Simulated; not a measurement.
Structure of amorphous alumina (Al48O72) (periodic cell):

```xyz
120
Lattice="10.8032 -0.2586 0.0225 -0.2586 11.1535 0.1824 0.0225 0.1824 11.2581" Properties=species:S:1:pos:R:3 pbc="T T T"
Al     8.1045     5.8468     8.9342
Al     5.8214     4.0948     8.7400
Al     9.7541     3.3671     5.1614
Al     4.5827     2.9973     4.0140
Al     1.9433    11.2072    10.6992
Al     4.7099     9.4007    11.0471
Al     8.4287     6.7880     0.9867
Al     2.7412     2.0290     1.9162
Al     0.6302     0.1173     3.3066
Al     5.6047     0.9685     9.8813
Al     0.5735     1.7877     0.3345
Al     2.5581     7.1192     7.7367
Al     0.5479     6.1631     9.3122
Al     9.4726     8.0472     3.5241
Al     5.7235     7.3786     7.4940
Al     1.5205     4.2830     6.7445
Al     9.1285     3.6740     7.6469
Al     1.6018     8.6402     4.9358
Al     4.1701     2.5298     7.2047
Al     1.6080     4.8679     1.0627
Al     8.9001     1.1218     3.1156
Al     8.2881     6.2879     5.9558
Al     7.7307     0.9955     5.9025
Al     4.6143     5.3813     5.8777
Al     7.8400     9.9841    10.4324
Al     4.8154    10.2843     6.3578
Al     7.0224    10.3124     7.8951
Al     1.9860     4.5157     4.0346
Al     8.3368     1.2475     0.4157
Al     5.6493    11.0453     3.9201
Al     0.9415     8.6924    10.4704
Al     4.5219     4.1505     0.5550
Al     2.9531     0.5156     5.0105
Al     6.0900     5.6183     2.8903
Al     3.1643     7.2543    11.2191
Al     0.9050     7.3346     2.5019
Al     5.9430     2.2589     1.5280
Al     7.0682     9.4835     1.7897
Al     4.2378     8.4930     2.8190
Al     9.8000    10.0922     1.1442
Al     9.5270     8.3085     8.2198
Al    10.1272    10.7662     6.2807
Al     8.4186     3.9877     2.4631
Al     6.7628     8.0484     4.5056
Al     6.1513     6.5436    10.6458
Al     1.0641     2.0172     8.1853
Al     1.5872    10.1393     7.5293
Al     9.8100     4.2868    10.9081
O      5.0934     2.3168     8.7930
O      4.0736    10.6818     4.7170
O      8.6009     8.7373     0.6048
O      5.6033     9.1329     7.6344
O     10.3698     9.5175     2.8227
O      2.8217     5.0514     5.5366
O      8.1944    -0.1057     1.8458
O      0.8695     0.6597     7.0888
O      0.0257     3.3653     7.6899
O      4.1358     6.7194     7.0907
O      1.3377     5.7888     7.7256
O      1.1963    10.3997     5.0669
O      0.4973    10.1322    11.3891
O      2.1098     8.4724     6.6891
O      5.2550     4.6069     4.3920
O      5.3326     7.2139     3.5536
O      1.4545     7.4489     0.6876
O      8.1578     9.1957     8.8756
O      3.9712    10.9712    10.5283
O     10.5578     7.5503     9.4818
O      6.9455     0.0011     9.2245
O      6.2254     0.4644     6.6929
O      2.1273     0.7511     0.8072
O      6.1340     9.5614     5.1466
O      1.3824     5.5622     2.6989
O      7.9779     6.6739    10.4755
O      5.0039     4.1485     7.1415
O      3.9556     2.1018     5.4650
O      5.4766     4.7672    10.3952
O      7.4412     0.8422     4.1949
O      9.7692     2.5576    11.1036
O      6.3666     9.6616    11.4141
O      5.2769     1.6014     3.0665
O      2.6046     8.2510     3.4963
O      9.4222     2.9336     3.5240
O      6.5406     6.4980     1.2139
O      3.1009     3.4641     3.1328
O      6.4437     6.6474     5.9664
O      1.4264     3.1357     1.1798
O      2.4832     2.9702     7.6006
O      0.2891     7.6957     4.2338
O      8.7098     6.8668     7.6015
O      9.8816     6.9750     2.1065
O      7.5936     4.0513     8.5008
O      6.5687     1.6567    11.2356
O      8.9159     4.8270     0.9770
O      7.7357     5.2514     3.4738
O      3.2652     5.3833     0.5919
O      6.3267     6.2597     8.6996
O      0.7142     3.8636     5.1411
O     10.1089     0.4180     4.4617
O      8.6931     2.4168     6.3190
O      5.7094     4.0964     1.8860
O      8.5592     7.7398     5.0635
O     10.5717     9.2410     7.1804
O      9.1992     4.7907     6.1303
O      9.7090     4.9375     9.1887
O      3.1430    10.9803     6.9819
O      9.2105     0.1010    10.7995
O      0.6530     5.2486    10.8580
O      7.7125     8.4011     2.9931
O      2.1714     1.0791     3.4207
O      5.4361     9.8702     2.5713
O      2.2347     7.2251     9.5619
O      3.7812     8.4155     1.0858
O      8.4204    10.8588     6.8454
O     10.5180     0.7384     1.8352
O      1.7940     9.9083     9.3260
O      7.7975     2.3774     1.8502
O      1.2272     1.5154     9.8547
O      4.1835     2.4498     0.7921
O      4.7522     7.6918    10.3103
```

Level of theory: PBE, scalar-relativistic without spin-orbit coupling (plane waves to 420 eV, PAW).

The cell was made by melting and quenching with the CHGNet potential and then relaxed with DFT. O atoms were pushed apart under 1.9 Å during the dynamics, to hinder bonds among them. The hot cell started wider than the set density and was brought back towards it in steps. It is the lowest in DFT energy of 4 quenches. It is a model cell: composition and starting density were chosen by hand, and all elements were melted together. No dispersion term was used. Its density started from a set value of 2.96 and ended at 3.00 g/cm³. Cooling (nominally 140 K/ps over its main leg) ran many orders faster than in experiment, which tends to leave more defects and strain. One small periodic cell is one sample of the glass; other quenches scatter about these values. Volume and shape were free in the relaxation.

Bonds are counted up to Al-Al 2.66 Å, Al-O 2.36 Å, O-O 1.58 Å. Two cations that share two anions don't count as bonded, nor two that share one unless they lie closer than Al-Al 2.59 Å.

Task: Give the coordination numbers, mean bond lengths and angles.

Result: 
- Mean coordination of Al by anions = 4.67 (18 with 4, 28 with 5, 2 with 6)
- Mean coordination of O = 3.11 (1 with 2, 62 with 3, 9 with 4)
- Mean Al-O bond = 1.859 Å (spread 0.098 Å, 224 counted)
- Bond angle at Al = mean 107.1°, spread 24.0°
- Bond angle at O = mean 114.9°, spread 17.7°

Task: List the pairs of like atoms that count as bonded by the rules above.

Result: There are none by these rules.
